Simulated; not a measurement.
Band offset of SrTiO3/PbTiO3 (001) on LaAlO3 by the potential line-up, from a (001) superlattice of 4 unit cells of SrTiO3 and 4 of PbTiO3 (both in the cubic perovskite type), in-plane lattice that of LaAlO3; the first cation plane of PbTiO3 is replaced by that of SrTiO3, so both interfaces are alike; the cell holds Sr5O24Ti8Pb3 (PbTiO3 held in this type, which need not be the stable form; untilted and non-polar, as the cell's symmetry holds it, where a distortion can lie lower). Offsets are the edge of PbTiO3 less that of SrTiO3.

Computed with PBE (plane waves to 420 eV, PAW). Spin–orbit coupling is left out; the runs are not spin-polarised; with elements this heavy it can move edges by tenths of an eV. Its k-point mesh 6×6×1, Fermi–Dirac width 0.01 eV.

```csv
quantity (eV),SrTiO3,PbTiO3
valence edge over the bulk's mean potential (PBE),6.366,5.759
conduction edge over the same (PBE),8.177,7.159
```

In the superlattice the mean electrostatic potential energy in PbTiO3 lies +1.071 eV against that in SrTiO3 (PBE).

**Question.** Work out the offsets.

**Answer.** Valence: 5.759 − (6.366) + (+1.071) = +0.464 eV. Conduction: 7.159 − (8.177) + (+1.071) = +0.053 eV.
